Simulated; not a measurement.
ZnS under a change: 6 layers

Base system: ZnS in the zinc blende structure (space group F-43m, No. 216; a = 5.443 Å). Axes: x, y, z lie along the cube axes.

One thing is altered: a free-standing slab of 6 layers (12 atoms, 2 a layer) is cut normal to [110], with 15 Å of vacuum and the in-plane cell held at bulk.

All numbers come from PBE, without spin-orbit coupling. Γ-centred 9×6×1 mesh, Fermi–Dirac width 0.05 eV, for the changed cell.

```json
[
 {"quantity": "layer's space group (with vacuum)", "base": "–", "changed": "Pmn2_1 (No. 31)", "shift": "–"},
 {"quantity": "shortest interatomic distance", "base": "2.357 Å", "changed": "2.275 Å", "shift": "-0.082 Å"},
 {"quantity": "band gap", "base": "2.02 eV", "changed": "2.30 eV", "shift": "+0.28 eV"},
 {"quantity": "gap character", "base": "–", "changed": "direct at Γ", "shift": "–"},
 {"quantity": "valence-band top at Γ (three highest levels, from the VBM)", "base": "0.00, 0.00, 0.00 eV", "changed": "0.00, -0.13, -0.18 eV", "shift": "–"},
 {"quantity": "excess energy per area of both faces (slab less bulk energy over the cell's area: twice a surface energy)", "base": "–", "changed": "0.83 J/m²", "shift": "–"},
 {"quantity": "thickness between the outermost nuclei", "base": "–", "changed": "9.89 Å", "shift": "–"},
 {"quantity": "change of the spacing d12 from its bulk value of 1.925 Å", "base": "–", "changed": "-9.9 %", "shift": "–"},
 {"quantity": "change of the spacing d23 from its bulk value of 1.925 Å", "base": "–", "changed": "+2.3 %", "shift": "–"}
]
```

Final structure:

```yaml
crystal:
  lattice:
    - [3.84909, 0.00000, 0.00000]
    - [0.00000, 5.44344, 0.00000]
    - [0.00000, 0.00000, 24.62273]
  atoms:
    - { symbol: S, position: [0.75000, 0.50062, 0.29923] }
    - { symbol: Zn, position: [0.25000, 0.30383, 0.32237] }
    - { symbol: S, position: [0.25000, 0.98548, 0.38382] }
    - { symbol: Zn, position: [0.75000, 0.73493, 0.37863] }
    - { symbol: S, position: [0.75000, 0.48839, 0.45948] }
    - { symbol: Zn, position: [0.25000, 0.23676, 0.46285] }
    - { symbol: S, position: [0.25000, 0.98839, 0.54052] }
    - { symbol: Zn, position: [0.75000, 0.73676, 0.53715] }
    - { symbol: S, position: [0.75000, 0.48548, 0.61618] }
    - { symbol: Zn, position: [0.25000, 0.23493, 0.62137] }
    - { symbol: S, position: [0.25000, 0.00062, 0.70077] }
    - { symbol: Zn, position: [0.75000, 0.80383, 0.67763] }
```

The excess energy carries the mismatch between the slab's and the bulk's meshes. Whether these cells are dynamically stable was not tested. k-point labels follow each cell's own Brillouin zone.
